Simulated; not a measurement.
Take BeS in the zinc blende structure (space group F-43m, No. 216; a = 4.876 Å) as the base. Axes: x, y, z lie along the cube axes.

Modification: uniaxial strain ε_zz = −1.50 %, all other strain components held at zero, atoms relaxed at fixed cell.

Computed with PBE, PAW, 420 eV (spin-orbit coupling left out).

Problem. Give the band edges at the high-symmetry points of the new zone, measured from its valence-band maximum.

Solution. 
```tsv
point	valence edge (eV)	conduction edge (eV)
Γ	0.00	5.59
X	-2.64	3.10
P	-3.40	6.52
N	-1.02	5.39
M	-2.77	2.98
S	-2.35	4.17
S₀	-2.35	4.17
R	-3.39	6.31
G	-3.39	6.31
```

The gap is 2.98 eV, indirect, Γ → M.

Stability against distortions was not tested. k-point labels follow each cell's own Brillouin zone.
